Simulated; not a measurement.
A structure of AlN-ML on MoS2 (MoS2 trigonal-prismatic (1H); AlN-ML a predicted or substrate-bound sheet, here free; layers strained to one cell) off equilibrium:

```
CELL_PARAMETERS angstrom
      3.15398     0.00000     0.00000
     -1.57699     2.73143     0.00000
      0.00000     0.00000    24.47000
ATOMIC_POSITIONS crystal
  S  0.66667 0.33333 0.36780
  Mo 0.33333 0.66667 0.43155
  S  0.66667 0.33333 0.49530
  Al 0.00000 0.00000 0.63220
  N  0.66667 0.33333 0.63220
```

Method: PBE+D3(BJ) (plane waves to 420 eV, PAW). Spin–orbit coupling is left out; the runs are not spin-polarised. Its k-point mesh 12×12×1, Fermi–Dirac width 0.01 eV. A dipole correction is on.

Question: What forces act on the atoms (eV/Å, in the order given)?

Answer: 
```
atom     Fx     Fy      Fz
----  -----  -----  ------
S1    0.000  0.000  -0.141
Mo2   0.000  0.000  -0.020
S3    0.000  0.000   0.090
Al4   0.000  0.000  -0.048
N5    0.000  0.000   0.120
```
